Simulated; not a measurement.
Starting structure for the (110) surface of germanium, Si on one of 2 atoms of the third shell, no caps (bottom of the slab: built like the top, H on every dangling bond, free).

```yaml
crystal:
  lattice:
    - [4.07294, 0.00000, 0.00000]
    - [0.00000, 5.76000, 0.00000]
    - [0.00000, 0.00000, 30.00000]
  atoms:
    - { symbol: Ge, position: [0.00000, 0.00000, 0.31772] }
    - { symbol: Ge, position: [0.50000, 0.75000, 0.31772] }
    - { symbol: Ge, position: [0.50000, 0.50000, 0.38560] }
    - { symbol: Ge, position: [0.00000, 0.25000, 0.38560] }
    - { symbol: Ge, position: [0.00000, 0.00000, 0.45348] }
    - { symbol: Ge, position: [0.50000, 0.75000, 0.45348] }
    - { symbol: Ge, position: [0.50000, 0.50000, 0.52136] }
    - { symbol: Ge, position: [0.00000, 0.25000, 0.52136] }
    - { symbol: Si, position: [0.00000, 0.00000, 0.58925] }
    - { symbol: Ge, position: [0.50000, 0.75000, 0.58925] }
    - { symbol: Ge, position: [0.50000, 0.50000, 0.65713] }
    - { symbol: Ge, position: [0.00000, 0.25000, 0.65713] }
    - { symbol: Ge, position: [0.00000, 0.00000, 0.72501] }
    - { symbol: Ge, position: [0.50000, 0.75000, 0.72501] }
    - { symbol: H, position: [0.00000, 0.15737, 0.27499] }
    - { symbol: H, position: [0.50000, 0.59263, 0.27499] }
```

These are PBE (plane waves to 420 eV, PAW) values and carry that method's errors.

Set-up: 16 atoms, 13.5 Å thick at the start with caps and adatoms (thin: gaps and levels are the slab's own); mesh 7x5x1; 0.025 eV smearing; dipole correction on; 2 atoms held, the rest relaxed; start symmetry kept, larger cells not searched; no spin (no spin-polarised run to compare, though such a face may carry moments), no spin-orbit, no U. Held atoms (counted from 1): 7, 8.

Problem. Which atoms move most when this structure relaxes, how far, and what energy is gained?

Solution. the energy falls by 0.54 eV; like top atoms buckled by 0.8 Å. In PBE it is, or lies within 0.01 eV a 1x1 cell of, the lowest of the 3 structures of its composition computed so far; larger cells were not tried. Moves over a fifth of the largest (Å, atoms counted from 1):

| atom | Δx | Δy | Δz |
|---|---|---|---|
| Ge14 | 0.00 | 0.47 | -0.60 |
| Ge13 | 0.00 | 0.25 | 0.19 |

Path of the relaxation:

```csv
step,E − E_final (eV),largest force component (eV/Å)
1,0.543,0.541
2,0.487,0.155
3,0.481,0.150
4,0.386,0.839
5,0.192,0.904
6,0.054,0.506
8,0.006,0.182
10,0.000,0.013
```
